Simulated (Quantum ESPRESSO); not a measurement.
## Input and output of a self-consistent single point for OsRu (P-6m2, 2 atoms in the cell) (Quantum ESPRESSO)

Level of theory: LDA (PZ), GBRV 1.5 ultrasoft (LDA) pseudopotentials (plane waves; Quantum ESPRESSO).

The input file:

```fortran
&CONTROL
 calculation = 'scf',
 prefix = 'pwscf',
 outdir = './work',
 pseudo_dir = './',
 tprnfor = .true.,
 tstress = .true.,
/
&SYSTEM
 ibrav = 4,
 A = 2.691285974,
 C = 4.243986000,
 nat = 2,
 ntyp = 2,
 ecutwfc = 40,
 ecutrho = 320,
 occupations = 'smearing',
 smearing = 'fermi-dirac',
 degauss = 0.0073499,
/
&ELECTRONS
 conv_thr = 1.0d-10,
 mixing_beta = 0.7,
/
ATOMIC_SPECIES
Ru   101.0700  ru_lda_v1.2.uspp.F.UPF
Os   190.2300  os_lda_v1.2.uspp.F.UPF
ATOMIC_POSITIONS {crystal}
Ru    0.333333333    0.666666667    0.000000000
Os    0.666666667    0.333333333    0.500000000
K_POINTS {automatic}
9 9 5  0 0 0
```

Output (repeated stretches shortened):

```
     G-vector sticks info
     --------------------
     sticks:   dense  smooth     PW     G-vecs:    dense   smooth      PW
     Sum         583     283     91                17295     6099    1117

     bravais-lattice index     =            4
     lattice parameter (alat)  =       5.0858  a.u.
     unit-cell volume          =     179.6474 (a.u.)^3
     number of atoms/cell      =            2
     number of atomic types    =            2
     number of electrons       =        32.00
     number of Kohn-Sham states=           20
     kinetic-energy cutoff     =      40.0000  Ry
     charge density cutoff     =     320.0000  Ry
     scf convergence threshold =      1.0E-10
     mixing beta               =       0.7000
     number of iterations used =            8  plain     mixing
     Exchange-correlation= SLA  PZ   NOGX NOGC
                           (   1   1   0   0   0   0   0)

     crystal axes: (cart. coord. in units of alat)
               a(1) = (   1.000000   0.000000   0.000000 )
               a(2) = (  -0.500000   0.866025   0.000000 )
               a(3) = (   0.000000   0.000000   1.576936 )

     reciprocal axes: (cart. coord. in units 2 pi/alat)
               b(1) = (  1.000000  0.577350 -0.000000 )
               b(2) = (  0.000000  1.154701  0.000000 )
               b(3) = (  0.000000 -0.000000  0.634141 )

     ./ru_lda_v1.2.uspp.F.UPF
     Pseudo is Ultrasoft + core correction, Zval = 16.0
     Using radial grid of  967 points,  6 beta functions with:
     Q(r) pseudized with  8 coefficients,  rinner =    1.300   1.300   1.300
                                                       1.300   1.300

     ./os_lda_v1.2.uspp.F.UPF
     Pseudo is Ultrasoft + core correction, Zval = 16.0
     Using radial grid of  983 points,  8 beta functions with:
     Q(r) pseudized with  8 coefficients,  rinner =    1.150   1.150   1.150
                                                       1.150   1.150   1.150
                                                       1.150

     atomic species   valence    mass     pseudopotential
     Ru               16.00   101.07000     Ru( 1.00)
     Os               16.00   190.23000     Os( 1.00)

     12 Sym. Ops. (no inversion) found

   Cartesian axes

     site n.     atom                  positions (alat units)
         1        Ru     tau(   1) = (  -0.0000000   0.5773503   0.0000000  )
         2        Os     tau(   2) = (   0.5000000   0.2886751   0.7884680  )

     number of k points=    36  Fermi-Dirac smearing, width (Ry)=  0.0073
                       cart. coord. in units 2pi/alat
        k(    1) = (   0.0000000   0.0000000   0.0000000), wk =   0.0049383
        k(    2) = (   0.0000000   0.0000000   0.1268282), wk =   0.0098765
        k(    3) = (   0.0000000   0.0000000   0.2536564), wk =   0.0098765
   [... 33 lines left out ...]

     Dense  grid:    17295 G-vectors     FFT dimensions: (  30,  30,  45)

     Smooth grid:     6099 G-vectors     FFT dimensions: (  24,  24,  36)

     Initial potential from superposition of free atoms

     starting charge      30.5000, renormalised to      32.0000

     negative rho (up, down):  2.402E-01 0.000E+00

     Self-consistent Calculation

     iteration #  1     ecut=    40.00 Ry     beta= 0.70
     Davidson diagonalization with overlap
     ethr =  1.00E-02,  avg # of iterations =  2.0

     negative rho (up, down):  2.399E-01 0.000E+00

     total energy              =    -392.84709060 Ry
     estimated scf accuracy    <       1.09745455 Ry

     iteration #  2     ecut=    40.00 Ry     beta= 0.70
     Davidson diagonalization with overlap
     ethr =  3.43E-03,  avg # of iterations =  2.0

     negative rho (up, down):  2.419E-01 0.000E+00

     total energy              =    -392.77014731 Ry
     estimated scf accuracy    <       1.19021022 Ry

     iteration #  3     ecut=    40.00 Ry     beta= 0.70
     Davidson diagonalization with overlap
     ethr =  3.43E-03,  avg # of iterations =  2.0

     negative rho (up, down):  2.365E-01 0.000E+00

     total energy              =    -392.80427801 Ry
     estimated scf accuracy    <       4.98648443 Ry

   [... 6 blocks of this kind left out ...]

     iteration # 10     ecut=    40.00 Ry     beta= 0.70
     Davidson diagonalization with overlap
     ethr =  8.06E-12,  avg # of iterations =  3.5

     negative rho (up, down):  2.364E-01 0.000E+00

     total energy              =    -393.22790713 Ry
     estimated scf accuracy    <          1.0E-09 Ry

     iteration # 11     ecut=    40.00 Ry     beta= 0.70
     Davidson diagonalization with overlap
     ethr =  3.24E-12,  avg # of iterations =  1.6

     negative rho (up, down):  2.365E-01 0.000E+00

     End of self-consistent calculation

          k = 0.0000 0.0000 0.0000 (   761 PWs)   bands (ev):

   -60.8071 -47.1775 -20.3109 -19.7044 -19.7044 -17.1615 -16.7773 -16.7773
    15.8026  18.7270  22.8412  22.8412  23.1233  23.6762  23.6762  24.2607
    24.2607  26.5708  27.4015  27.4015

          k = 0.0000 0.0000 0.1268 (   766 PWs)   bands (ev):

   -60.8070 -47.1781 -20.2682 -19.7034 -19.7034 -17.2181 -16.7787 -16.7787
    16.2236  18.9039  22.6184  22.6184  22.8712  23.3934  23.3934  24.8913
    24.8913  25.1937  27.4251  27.4251

   [... 34 blocks of this kind left out ...]

     the Fermi energy is    25.9261 ev

!    total energy              =    -393.22790713 Ry
     estimated scf accuracy    <          4.4E-12 Ry
     smearing contrib. (-TS)   =      -0.00284677 Ry
     internal energy E=F+TS    =    -393.22506036 Ry

     The total energy is F=E-TS. E is the sum of the following terms:
     one-electron contribution =     -48.75660508 Ry
     hartree contribution      =      48.82700686 Ry
     xc contribution           =     -63.16630168 Ry
     ewald contribution        =    -330.12916046 Ry

     convergence has been achieved in  11 iterations

     negative rho (up, down):  2.365E-01 0.000E+00

     Forces acting on atoms (cartesian axes, Ry/au):

     atom    1 type  1   force =    -0.00000000   -0.00000000    0.00000000
     atom    2 type  2   force =     0.00000000    0.00000000    0.00000000

     Total force =     0.000000     Total SCF correction =     0.000000

     negative rho (up, down):  2.365E-01 0.000E+00
          total   stress  (Ry/bohr**3)                   (kbar)     P=       24.95
   0.00012826   0.00000000   0.00000000           18.87        0.00        0.00
   0.00000000   0.00012826  -0.00000000            0.00       18.87       -0.00
   0.00000000   0.00000000   0.00025229            0.00        0.00       37.11

   JOB DONE.
```

The run converged in 11 iterations.

The starting cell comes from a database of computed structures (which also holds hypothetical and non-ambient phases and stackings), without a prior relaxation at this level. Its lattice was rescaled by a random factor within 2.5 % of one. Spin polarisation is off.

Cost on one core of a shared machine: roughly 30 s.
